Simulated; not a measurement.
Starting structure for a constructed model of the (111) surface of fcc Au, (√3x√3)R30° layer of Li, one a cell, on the site that continues the host's stacking (bottom of the slab: a bare face, its two planes held).

```
CELL_PARAMETERS angstrom
      4.40939     2.54576     0.00000
     -4.40939     2.54576     0.00000
      0.00000     0.00000    30.50000
ATOMIC_POSITIONS crystal
  Au 0.00000 0.66667 0.26758
  Au 0.33333 0.33333 0.26758
  Au 0.66667 0.00000 0.26758
  Au 0.00000 0.33333 0.34628
  Au 0.33333 0.00000 0.34628
  Au 0.66667 0.66667 0.34628
  Au 0.00000 0.00000 0.42497
  Au 0.33333 0.66667 0.42497
  Au 0.66667 0.33333 0.42497
  Au 0.00000 0.66667 0.50367
  Au 0.33333 0.33333 0.50367
  Au 0.66667 0.00000 0.50367
  Au 0.00000 0.33333 0.58236
  Au 0.33333 0.00000 0.58236
  Au 0.66667 0.66667 0.58236
  Au 0.00000 0.00000 0.66105
  Au 0.33333 0.66667 0.66105
  Au 0.66667 0.33333 0.66105
  Li 0.00000 0.66667 0.73242
```

The numbers are results of PBE (plane waves to 420 eV, PAW), not measurements.

Slab: 19 atoms, 14.2 Å thick at the start; k 9x9x1, smearing 0.1 eV, dipole-corrected; 6 atoms held, the rest relaxed; symmetry of the start imposed; no spin, no spin-orbit, no U. Held atoms (counted from 1): 1, 2, 3, 4, 5, 6.

Task: Which atoms move most when this structure relaxes, how far, and what energy is gained?

Result: the energy falls by 0.15 eV. It is one candidate, not shown to be the stable structure of the face. Moves over a fifth of the largest (Å, atoms counted from 1):

```csv
atom,Δx,Δy,Δz
Li19,0.00,0.00,-0.24
Au16,-0.04,0.02,0.06
Au17,0.04,0.02,0.06
Au18,0.00,-0.04,0.06
```

Path of the relaxation:

```
step  E − E_final (eV)  largest force component (eV/Å)
----  ----------------  ------------------------------
1                0.147                           0.736
2                0.007                           0.108
3                0.001                           0.027
4                0.000                           0.005
```
